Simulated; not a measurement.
# PbI2 under a change: holes 2.0×10^21 cm⁻³

Start from PbI2 in the CdI2 type structure (space group P-3m1, No. 164; a = 4.5599 Å, c = 7.0539 Å).

It is then changed as follows: hole doping at 2.0×10^21 cm⁻³ (0.254 per cell), with a uniform compensating background at fixed cell and a 300 K Fermi–Dirac width.

Level of theory: plane-wave PAW DFT at the r2SCAN+rVV10 level (unnamed code 500 eV), no spin-orbit coupling. k-mesh 15×15×9 (Γ-centred); smearing 0.0259 eV (Fermi–Dirac).

Gap between the host's bands: 2.66 eV (base 2.58 eV)
Gap character: direct at A (base direct at A)
Fermi level relative to the doped band's edge (positive inside the band; to 0.05 eV): +0.20 eV

Final structure:

```
PbI2
1.0
    4.55992     0.00000     0.00000
   -2.27996     3.94900     0.00000
    0.00000     0.00000     7.05391
Pb I
1 2
Direct
  0.00000   0.00000   0.00000
  0.33333   0.66667   0.26742
  0.66667   0.33333   0.73258
```
Cell charge +0.254042.

Cost of the whole job for the changed cell (relaxation, final SCF and bands): roughly 3 core-minutes.

Charged cell with a jellium background: band edges are those of the host's band count, energies are not comparable with the neutral cell, and many-body gap narrowing is missing. With I and Pb present, leaving out spin-orbit coupling can change the band edges. No phonon test of stability was made.
